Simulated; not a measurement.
This concerns the formation energy of AlAs (zinc blende, F-43m) from the elements. Reaction: As (R-3m) + Al (fcc) → AlAs (zinc blende). Negative: the products are lower in energy. The value is per atom of the solid.

AlAs (zinc blende, F-43m), 2 atoms in the cell. Conventional cell: a = b = c = 5.665 Å, α = β = γ = 90.00°.

Setting: static, neutral cells (PAW) whose structures rest at the PBE+D3(BJ) level. The program runs with its default PAW set. Other levels take these structures. HSE06 runs on coarser k-point meshes, mended by the PBE difference between the two meshes. Some cells are metallic or hold partly filled levels, where a hybrid on a coarse mesh is less sure. The lattices are those relaxed with PBE+D3(BJ), so at other levels the solids can be strained, which adds to the spread. A dispersion term (D3(BJ), or D4 for r2SCAN) was computed beside these levels and is taken off wherever the name lacks it.

Measured enthalpy at 298 K, from tabulated formation enthalpies: -0.61 eV/atom (as tabulated in Zhang and co-workers, 2018, doi:10.1038/s41524-018-0065-z). It holds thermal and zero-point parts that the computed values lack, which would shift all levels alike, taken here as about 0.04 eV/atom at most.

### Question
How far does each level (PBE, LDA, PBEsol, RPBE, r2SCAN, HSE06) fall from the measured value, and which comes closest?

### Answer
| Functional | computed (eV/atom) | computed less measured |
|---|---|---|
| r2SCAN | -0.64 | -0.03 |
| HSE06 | -0.64 | -0.03 |
| RPBE | -0.51 | 0.10 |
| PBE | -0.49 | 0.12 |
| LDA | -0.47 | 0.14 |
| PBEsol | -0.44 | 0.17 |

r2SCAN comes closest as the numbers stand, but a common shift within 0.04 eV/atom could hand that to HSE06 or RPBE; PBEsol misses by 0.17 eV/atom.
